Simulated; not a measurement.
# ZnTe (Imm2): band-edge transport data

Consider the following.

```
ZnTe
1.0
    0.05281     3.08523     2.97355
    3.08523     0.05281     2.97355
    3.13804     3.13804     0.00000
Zn Te
1 1
Cartesian
  0.00000   0.00000   0.01687
  1.56902   1.56902   1.46991
```

The numbers are results of PBE with spin-orbit coupling, rigid bands (plane waves, PAW), not measurements. Condition of this run: uniaxial stress along [110] of -2.1 GPa (compression positive) (the target of the relaxation). Geometry: cell and atoms relaxed with PBEsol, then loaded as said.

band gap: 0.91 eV
electron conductivity mass (300 K, dilute): 0.092 (x), 0.092 (y), 0.090 (z) mₑ
hole conductivity mass (300 K, dilute): 0.35 (x), 0.35 (y), 0.31 (z) mₑ
effective density of states N_c (300 K): 6.3e17 cm⁻³
effective density of states N_v (300 K): 4.5e18 cm⁻³
density-of-states mass, electrons: 0.086 mₑ
density-of-states mass, holes: 0.32 mₑ
Seebeck coefficient, n-type 1e19 cm⁻³, 300 K: -60 μV/K
Seebeck coefficient, p-type 1e19 cm⁻³, 300 K: 192 μV/K
best p-type power factor at 300 K for τ = 10 fs (best axis; densities from 1e16 to 1e21 cm⁻³ tried, whether or not they can be reached): 4.7 μW/(cm·K²) at 1e20 cm⁻³

Rigid bands; masses and Seebeck coefficients take one relaxation time τ for all states and one kind of carrier; polarons and phonon drag are left out. Geometry: cell and atoms relaxed with PBEsol.
